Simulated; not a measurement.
A periodic model of molten Si18O47B4P2: The frame is taken from the liquid, at a set temperature of 3500 K (mean kinetic temperature of the stretch 3461 K), run with the CHGNet potential and a short-range wall. O atoms were pushed apart under 1.9 Å during the dynamics, to hinder bonds among them. The volume is set by the preparation, not predicted. It is a model cell: composition and starting density were chosen by hand, and all elements were melted together. The stretch lasted under a few ps.

```xyz
71
Lattice="10.1671 0.0000 0.0000 0.0000 10.1671 0.0000 0.0000 0.0000 10.1671" Properties=species:S:1:pos:R:3 pbc="T T T"
Si     7.8722     6.4035     3.9545
Si    10.1425     0.7584     3.8514
Si     3.5639     9.9739     8.1678
Si     5.2244     3.4274     9.4061
Si     3.9822     5.4973     1.0271
Si     9.9677     4.3501     9.2385
Si     9.2348     2.8863     5.8569
Si     2.6759     8.0653     1.3850
Si     7.5696     6.1466     9.1650
Si     7.2205     1.3321     3.4533
Si     1.0581     5.3453     6.7545
Si     3.4705     4.1933     5.4557
Si     9.5876     6.7118     1.0538
Si     3.8079     1.0948     0.6162
Si     8.0380     7.8419     6.7526
Si     0.5500     8.4354     5.5404
Si     5.0816     5.9433     3.8222
Si     2.7917     2.6602     2.7404
O      8.1751     3.1435     4.7209
O      3.5636     5.8884     4.6617
O      0.0703     4.0857     6.1916
O      8.5654     6.7525     7.9799
O     10.1472     1.6527     5.2339
O      6.0977     6.9192     8.9496
O      2.9856     2.8960     4.2339
O      7.4808     8.3447     3.2522
O      2.8528     8.1920     2.9599
O      6.6867     5.3122     4.0761
O      7.9007     6.8311     5.6119
O      8.4157     4.4570     8.8109
O      5.5054     7.7035     4.1266
O      6.2399    10.1079     3.3934
O      7.9766     7.0787     0.2219
O      6.4135     1.7727     2.2770
O      0.8811     7.6820     1.2041
O      9.5562     8.7870     6.5095
O      3.3007     1.2566     9.1615
O      0.2165     2.5562     9.0265
O      5.5094     0.7324     0.6160
O      1.4209     1.8173     2.9496
O      4.0181     1.0802     6.8655
O      4.9063     9.2611     8.7947
O      5.0814     5.1960     2.3237
O      0.3274     9.0621     4.1714
O      3.7179     7.2875     0.3343
O      1.1750     6.8775     6.1067
O      6.5219     8.7413     7.2802
O      9.4463     0.0302     8.6533
O      3.8214     2.0274     1.8921
O      2.9040     4.9115     6.8361
O      2.4845     9.2262     5.9045
O      4.4423     4.7964     9.7474
O      8.8396     2.2243     7.3176
O      6.5298     2.8687    10.1156
O      0.9079     0.7496     7.0460
O      4.8906     3.5951     5.7284
O      6.1937     1.3848     5.6709
O      2.9681     4.3979     1.9865
O      8.8211     6.5132     2.6714
O      8.7626     1.0190     2.9918
O      5.6975     2.6679     7.9716
O      3.1800     9.8065     1.1643
O      0.9074     5.0909     8.3917
O     10.0210     5.2210     0.6609
O      1.9623     9.4724     8.2337
B      6.0000     8.2180     8.4498
B      6.5904     1.5406     0.7985
B      1.8994     9.8468     7.0158
B      6.3153     8.8305     3.9015
P      5.1825     2.1511     6.5290
P     10.0414     1.3412     8.3253
```

All values below come from PBE, scalar-relativistic without spin-orbit coupling (plane waves to 420 eV, PAW). Sampling: the zone centre alone; Fermi-Dirac width 0.1 eV; no spin polarisation.

Q: What static pressure (without the ions' kinetic part) does the frame have on this sampling and cutoff?

A: -5.42 GPa

Q: List the forces that the calculation returns.

A: 
| atom | Fx | Fy | Fz |
|---|---|---|---|
| Si1 | -1.91 | 4.69 | -1.18 |
| Si2 | 2.95 | 1.78 | 0.39 |
| Si3 | 3.23 | 3.00 | 2.34 |
| Si4 | 0.59 | -2.20 | -1.37 |
| Si5 | -1.60 | -0.66 | 3.25 |
| Si6 | -0.93 | -0.25 | 2.58 |
| Si7 | -0.68 | -2.83 | -0.36 |
| Si8 | -1.35 | 3.47 | 1.33 |
| Si9 | 2.90 | 0.34 | -2.47 |
| Si10 | 1.56 | -2.35 | 5.06 |
| Si11 | 1.99 | -0.97 | 0.09 |
| Si12 | -2.79 | 2.92 | -3.54 |
| Si13 | -0.11 | 1.73 | 3.07 |
| Si14 | 1.10 | -6.29 | -1.17 |
| Si15 | 2.23 | 2.37 | 4.25 |
| Si16 | 5.24 | -2.62 | 2.72 |
| Si17 | 0.81 | 3.43 | 0.08 |
| Si18 | -6.73 | 4.86 | 0.66 |
| O19 | -1.76 | -0.40 | -1.12 |
| O20 | 3.50 | -3.77 | -0.71 |
| O21 | 2.67 | 3.94 | 0.19 |
| O22 | -1.33 | 1.72 | -1.45 |
| O23 | 0.26 | -1.73 | -3.22 |
| O24 | -0.52 | 0.35 | -0.56 |
| O25 | 2.11 | 4.24 | 7.10 |
| O26 | 0.49 | -2.45 | 3.26 |
| O27 | 0.09 | -1.62 | -0.37 |
| O28 | -1.43 | 0.39 | 0.12 |
| O29 | 0.48 | -1.94 | -4.05 |
| O30 | -2.31 | 1.96 | 1.22 |
| O31 | -2.11 | -1.20 | 0.69 |
| O32 | -0.85 | 0.99 | 3.56 |
| O33 | 3.66 | -0.67 | 3.28 |
| O34 | 0.62 | 4.97 | -6.46 |
| O35 | -1.30 | -1.03 | -0.90 |
| O36 | -4.69 | -1.14 | 1.50 |
| O37 | 0.88 | 0.08 | 2.41 |
| O38 | 2.43 | 6.22 | 4.96 |
| O39 | 0.62 | -0.07 | -2.33 |
| O40 | -3.22 | -2.53 | -0.67 |
| O41 | 0.43 | 0.45 | -0.10 |
| O42 | -0.05 | -2.23 | -0.89 |
| O43 | 0.04 | 2.94 | -1.61 |
| O44 | -1.00 | 4.60 | -4.22 |
| O45 | -0.62 | -4.14 | 2.11 |
| O46 | -1.67 | -0.56 | -0.54 |
| O47 | 4.00 | -2.39 | -0.39 |
| O48 | -0.61 | 0.90 | 2.61 |
| O49 | 4.10 | -1.75 | -3.65 |
| O50 | -3.56 | -1.65 | -1.30 |
| O51 | -3.31 | 0.49 | 1.39 |
| O52 | 0.61 | -0.47 | -0.23 |
| O53 | 1.17 | -1.33 | 0.65 |
| O54 | 1.45 | -1.72 | 3.16 |
| O55 | 0.89 | 1.98 | 1.08 |
| O56 | 2.21 | -2.77 | 2.29 |
| O57 | -0.80 | 1.37 | 0.81 |
| O58 | -1.29 | -0.25 | -1.91 |
| O59 | 2.55 | -1.70 | -1.30 |
| O60 | 1.39 | -1.04 | 0.50 |
| O61 | -1.33 | 1.03 | -1.22 |
| O62 | -0.84 | -0.36 | -1.61 |
| O63 | 0.54 | 1.10 | -0.85 |
| O64 | 0.39 | -2.85 | -2.97 |
| O65 | 4.39 | -2.94 | 5.39 |
| B66 | -3.12 | 1.56 | -1.33 |
| B67 | -5.85 | 3.21 | 2.19 |
| B68 | -4.80 | 2.48 | -5.90 |
| B69 | 1.97 | -2.96 | -4.46 |
| P70 | 1.30 | -2.52 | -1.18 |
| P71 | -3.38 | -5.23 | -8.67 |
(forces in eV/Å)
